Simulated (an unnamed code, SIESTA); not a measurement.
Mg₇V (P1, 8 atoms in the cell) computed with different codes at matched settings

Self-consistent single point, at a second geometry (atoms moved at random). First geometry:

```yaml
crystal:
  lattice:
    - [0.00000, 4.36171, 4.36171]
    - [4.36171, 0.00000, 4.36171]
    - [4.36171, 4.36171, 0.00000]
  atoms:
    - { symbol: Mg, position: [0.50000, 0.50000, 0.50000] }
    - { symbol: Mg, position: [0.00000, 0.00000, 0.50000] }
    - { symbol: Mg, position: [0.50000, 0.50000, 0.00000] }
    - { symbol: Mg, position: [0.50000, 0.00000, 0.00000] }
    - { symbol: Mg, position: [0.00000, 0.50000, 0.50000] }
    - { symbol: Mg, position: [0.00000, 0.50000, 0.00000] }
    - { symbol: Mg, position: [0.50000, 0.00000, 0.50000] }
    - { symbol: V, position: [0.00000, 0.00000, 0.00000], spin: 2.0 }
```
(The spins are starting values, not results.)

Second geometry:
```xyz
8
Lattice="0.0000 4.3617 4.3617 4.3617 0.0000 4.3617 4.3617 4.3617 0.0000" Properties=species:S:1:pos:R:3 pbc="T T T"
Mg     4.3779     4.3489     4.3248
Mg     2.1014     2.1498     0.0183
Mg     2.1815     2.1844     4.3997
Mg     0.0079     2.1158     2.1417
Mg     4.3546     2.1740     2.2100
Mg     2.2469     0.0426     2.1687
Mg     2.2123     4.4117     2.1701
V     -0.0356     0.0195     0.0136
```
Moments meant for the start (each program seeds them in its own way; μB, in the order of the atoms Mg Mg Mg Mg Mg Mg Mg V): 0.0 0.0 0.0 0.0 0.0 0.0 0.0 2.0.

Shared settings, as the unnamed code writes them: kpoints.mp_grid.grid = 3 3 3; scf.occupations.method = fermi_dirac; scf.occupations.width = 0.0073 Ry. Potentials and cutoffs stand in the table.

```tsv
code	model	ΔF from the first geometry (meV/atom)	pressure (GPa)	largest force (eV/Å)	size of the net moment (μB/atom)	cutoff
unnamed code	LDA (PW92), PAW files made with PBE	6.8	-2.76	0.329	0.00	default
SIESTA	LDA PW92, numerical atomic orbitals DZP, PseudoDojo LDA standard norm-conserving potentials (rewritten from UPF to PSML)	11.4	1.39	0.539	0.21	grid 300 Ry
```

Size of the force on each atom (eV/Å): Sizes of forces hide their directions.

| code | Mg1 | Mg2 | Mg3 | Mg4 | Mg5 | Mg6 | Mg7 | V8 |
|---|---|---|---|---|---|---|---|---|
| unnamed code | 0.145 | 0.320 | 0.192 | 0.299 | 0.157 | 0.290 | 0.329 | 0.107 |
| SIESTA | 0.220 | 0.533 | 0.329 | 0.539 | 0.277 | 0.429 | 0.530 | 0.283 |

The net moments differ, which can mean other magnetic states; other values may part for that reason too.

On the unnamed code's run: the starting moments vanished: the run ended non-magnetic, which need not be the lowest state. The program warned that a starting moment was not kept.

The spread over the programs that give each value: ΔF from the first geometry within 4.6 meV/atom; pressure within 4.15 GPa; largest force within 0.210 eV/Å; size of the net moment within 0.21 μB/atom.

SIESTA uses small atom-centred bases, whose incompleteness enters pressures, forces and empty levels differently from a plane-wave cutoff. The unnamed code's pressure is given at a fixed set of plane waves, as the other plane-wave codes print theirs.

The shared mesh is coarse (it stands for a supercell whose shortest vector is 19 Å), so the values are not converged in it.

The starting cell comes from a database of computed structures (which also holds hypothetical and non-ambient phases and stackings), without a prior relaxation at this level. For this run, on top of that: atoms moved at random.

Keys are those of the unnamed code.
